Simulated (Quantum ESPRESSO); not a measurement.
Quick settings and what they miss: AlB2 (P6/mmm, 3 atoms in the cell)

Self-consistent single point.

```
AlB2
1.0
    3.01234     0.00000     0.00000
   -1.50617     2.60876     0.00000
    0.00000     0.00000     3.28538
Al B
1 2
Cartesian
  0.00000   0.00000   0.00000
  1.50617   0.86959   1.64269
  0.00000   1.73918   1.64269
```

Computed with LDA (PZ), PSlibrary PAW (LDA) pseudopotentials (plane waves; Quantum ESPRESSO).

Base settings: ecutwfc = 50 Ry; ecutrho = 350 Ry; occupations = smearing; smearing = marzari-vanderbilt; degauss = 0.0099958 Ry; potentials = {Al: Al.pz-n-kjpaw_psl.1.0.0.UPF, B: B.pz-n-kjpaw_psl.1.0.0.UPF}; K_POINTS = automatic 9 9 7 0 0 0; conv_thr = 1e-08 Ry.

Tight run (finer mesh or higher cutoff; not a proven limit): ecutwfc: 50 Ry → 70 Ry; ecutrho: 350 Ry → 490 Ry; conv_thr: 1e-08 Ry → 7.3e-11 Ry; K_POINTS: automatic 9 9 7 0 0 0 → automatic 13 13 10 0 0 0. It gave Fermi level (on the code's own zero) 11.39 eV; pressure -6.93 GPa.

Quick runs, as changes from the base:
- A: the base itself
- B: ecutwfc: 50 Ry → 35 Ry; ecutrho: 350 Ry → 245 Ry; degauss: 0.0099958 Ry → 0.019992 Ry; pseudopotentials: {Al: Al.pz-n-kjpaw_psl.1.0.0.UPF, B: B.pz-n-kjpaw_psl.1.0.0.UPF} → {Al: Al.pbe-n-kjpaw_psl.1.0.0.UPF, B: B.pbe-n-kjpaw_psl.1.0.0.UPF}; K_POINTS: automatic 9 9 7 0 0 0 → automatic 8 8 8 0 0 0; input_dft: default → pbesol [PBEsol]
- C: ecutwfc: 50 Ry → 35 Ry; ecutrho: 350 Ry → 245 Ry; conv_thr: 1e-08 Ry → 7.3e-06 Ry; K_POINTS: automatic 9 9 7 0 0 0 → automatic 4 4 4 0 0 0
- D: ecutwfc: 50 Ry → 30 Ry; ecutrho: 350 Ry → 210 Ry; smearing: marzari-vanderbilt → gaussian; degauss: 0.0099958 Ry → 0.036749 Ry; pseudopotentials: {Al: Al.pz-n-kjpaw_psl.1.0.0.UPF, B: B.pz-n-kjpaw_psl.1.0.0.UPF} → {Al: Al.pbe-n-kjpaw_psl.1.0.0.UPF, B: B.pbe-n-kjpaw_psl.1.0.0.UPF}; K_POINTS: automatic 9 9 7 0 0 0 → automatic 3 3 3 0 0 0; input_dft: default → pbesol [PBEsol]
- E: ecutwfc: 50 Ry → 40 Ry; ecutrho: 350 Ry → 280 Ry; conv_thr: 1e-08 Ry → 7.3e-06 Ry; K_POINTS: automatic 9 9 7 0 0 0 → automatic 6 6 6 1 1 1
- F: ecutwfc: 50 Ry → 40 Ry; ecutrho: 350 Ry → 280 Ry; smearing: marzari-vanderbilt → fermi-dirac; degauss: 0.0099958 Ry → 0.036749 Ry; K_POINTS: automatic 9 9 7 0 0 0 → automatic 2 2 2 1 1 1

Energies are extrapolated to zero smearing width, which holds to low order in the width alone (under cold and Methfessel-Paxton smearing the free energy itself is taken).

Dashes: energy of B, D, another energy zero.

† marks runs with another functional, U, potentials or spin treatment: their distance from the tight run is not a convergence error alone.

The count of work is k-points × plane waves × bands × iterations; it is no time. 

The starting cell comes from a database of computed structures (which also holds hypothetical and non-ambient phases and stackings), without a prior relaxation at this level. Its lattice was rescaled by a random factor within 2.5 % of one. In the base run, with a pressure of about -7 GPa the cell is away from its equilibrium volume at this level.

| run | energy less tight (meV/atom) | pressure less tight (GPa) | count of work / tight |
|---|---|---|---|
| A | 7.0 | -0.17 | 0.18 |
| B† | – | 4.25 | 0.11 |
| C | 64.8 | -1.06 | 0.019 |
| D† | – | 5.58 | 0.012 |
| E | 2.5 | 0.11 | 0.069 |
| F | -104.2 | -2.60 | 0.0052 |

Among the runs at the tight run's level, the energy misses run from 2.5 to 104.2 meV/atom.
